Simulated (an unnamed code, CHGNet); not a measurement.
Equilibrium volume per atom of AlB2-type AlB₂ at several levels of theory

No measured value is used here.

| level (code) | value (Å³/atom) |
|---|---|
| CHGNet-r²SCAN (CHGNet) | ? |
| LDA (unnamed code) | 8.25 |
| PBE (unnamed code) | 8.59 |
| r²SCAN (unnamed code) | 8.45 |
| HSE06 (unnamed code) | 8.46 |

Problem. Complete the blanks.

Solution. 
- CHGNet-r²SCAN (CHGNet), value (Å³/atom): 8.66

HSE06: hybrids on metals are sensitive to the k mesh and can open a false gap. Cutoffs and k meshes differ between the levels. The unnamed code's density-functional and Hartree–Fock values are scalar-relativistic unless marked +SOC, with PAW data made under PBE.

Machine-learned potentials (CHGNet-r²SCAN) are trained on DFT data, which may include these solids.

The unnamed code is a quantum-chemistry and plane-wave program.
